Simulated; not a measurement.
# ScAl3: response to strain

The reference is ScAl₃ in the Cu3Au type structure (space group Pm-3m, No. 221; a = 4.107 Å; relaxed with 0.1 eV smearing). Axes: x, y, z lie along the cube axes.

Strains are applied to the cell and any free atomic positions relax; under biaxial strain the out-of-plane vector relaxes too.

Calculations: PBE (plane waves to 420 eV, PAW, no spin-orbit coupling).

Notes on the quantities. in-plane stress: mean in-plane stress (compression positive).

| change | in-plane stress | shortest interatomic distance |
|---|---|---|
| base | – | 2.904 Å |
| biaxial strain +0.60 %, plane normal [001], relaxed out of plane | -1.2 GPa | 2.909 Å |
| biaxial strain +1.20 %, plane normal [001], relaxed out of plane | -2.3 GPa | 2.914 Å |
| biaxial strain +1.80 %, plane normal [001], relaxed out of plane | -3.3 GPa | 2.918 Å |
| biaxial strain +2.40 %, plane normal [001], relaxed out of plane | -4.3 GPa | 2.923 Å |
| biaxial strain +3.00 %, plane normal [001], relaxed out of plane | -5.1 GPa | 2.928 Å |

Whether these cells are dynamically stable was not tested. All final runs are without spin polarisation.

The program is an electronic-structure code.
